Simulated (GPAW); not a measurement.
A short convergence ladder for Gd (P6_3/mmc, 2 atoms in the cell)

```yaml
crystal:
  lattice:
    - [1.82045, -3.15310, 0.00000]
    - [1.82045, 3.15310, 0.00000]
    - [0.00000, 0.00000, 5.79734]
  atoms:
    - { symbol: Gd, position: [0.33333, 0.66667, 0.25000], spin: 7.0 }
    - { symbol: Gd, position: [0.66667, 0.33333, 0.75000], spin: 7.0 }
```
(The spins are starting values, not results.)

Base method: PBE, GPAW PAW datasets PBE (gpaw-data 1.0.1) (plane waves; GPAW).

Base settings: spinpol = true; mode = pw; ecut = 800 eV; xc = PBE; kpts = 5 5 3; mesh shift (steps) = 0 0 0; occupations.name = fermi-dirac; occupations.width = 0.1 eV; nbands = -6; convergence.density = 1e-05 e/electron.

Core times come from one kind of shared machine, to one figure; runs under 30 s give none.

**The force threshold of a relaxation**

On Gd (P-3m1, 2 atoms in the cell): one atom moved by 0.15 angstrom.

In this ladder: optimizer = LBFGS.

The mesh stays at the base's, so the ladder's end is converged at best in this setting alone.

Only quantities that move along the ladder and can be compared are tabulated.

```tsv
fmax	free energy less the last step's (meV/atom)	largest force left (eV/Å)	relaxation steps	core time / last (rough)
0.2 eV/Å	0.09	0.0294	2	0.6
0.1 eV/Å	0.09	0.0294	2	0.4
0.05 eV/Å	0.09	0.0294	2	0.6
0.03 eV/Å	0.09	0.0294	2	0.4
0.02 eV/Å	0.00	0.0013	3	0.7
0.01 eV/Å	0.00	0.0013	3	0.7
0.005 eV/Å	0.00	0.0013	3	0.7
0.002 eV/Å	0.00	0.0013	3	0.7
0.001 eV/Å	0.00	0.0004	13	1
```

Coarsest fmax that holds the largest force left within 0.005 eV/Å of the last step, with all finer ones: 0.02 eV/Å; the step before is off by 0.029 eV/Å.

Coarsest fmax that holds the free energy within 0.05 meV/atom of the last step, with all finer ones: 0.02 eV/Å; the step before is off by 0.09 meV/atom.

On the base run: the starting cell has typed, rounded lattice constants, without a prior relaxation at this level. Its lattice was rescaled by up to half a per cent. The magnetic order is the one reached from the typed start; others were not searched systematically. With U or open f shells several self-consistent states can exist. The f electrons are in the valence without U or exact exchange, which can misplace them near the Fermi level. Spin-orbit terms, which matter for f shells, are left out. Without a gap this mesh is coarse (it stands for a supercell whose shortest vector is 17 Å).
